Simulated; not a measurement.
CdS (model structure, started from the litharge type, P4/nmm, No. 129, 4 atoms in the cell): properties by level of theory

| level (code) | lattice constant a (Å) | lattice parameter c (Å) | enthalpy of formation (eV/atom) |
|---|---|---|---|
| PBE | ? | 5.441 | ? |
| PBEsol | ? | ? | ? |
| PBE-D3(BJ) | 5.026 | ? | ? |

Problem. Fill in the missing entries.

Solution. 
- PBE, lattice constant a (Å): 5.161
- PBE, enthalpy of formation (eV/atom): -0.241
- PBEsol, lattice constant a (Å): 5.055
- PBEsol, lattice parameter c (Å): 4.213
- PBEsol, enthalpy of formation (eV/atom): -0.187
- PBE-D3(BJ), lattice parameter c (Å): 3.813
- PBE-D3(BJ), enthalpy of formation (eV/atom): -0.199

The program's density-functional and Hartree–Fock values are scalar-relativistic unless marked +SOC, with PAW data made under PBE.

The computed numbers hold no vibrational or temperature effects.

A model structure was made by putting elements into a prototype or built by hand; it is no filed structure, need not be a known phase, and can be a saddle point held by its symmetry.
